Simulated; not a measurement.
## Formation enthalpy of HfSi₂ (model structure, started from the MoSi2 type, I4/mmm, No. 139, 3 atoms in the cell) at several levels of theory

No measured value is used here.

```csv
level (code),value (eV/atom)
PBE,-0.326
PBEsol,?
PBE-D3(BJ),-0.438
```

**Question.** Fill in the missing entries.

**Answer.** 
- PBEsol, value (eV/atom): -0.431

Density-functional levels without +SOC have no spin–orbit coupling, which shifts binding energies of heavy elements. Each level is taken at its own relaxed cell. The program's density-functional and Hartree–Fock values are scalar-relativistic unless marked +SOC, with PAW data made under PBE.

A model structure was made by putting elements into a prototype or built by hand; it is no filed structure, need not be a known phase, and can be a saddle point held by its symmetry.
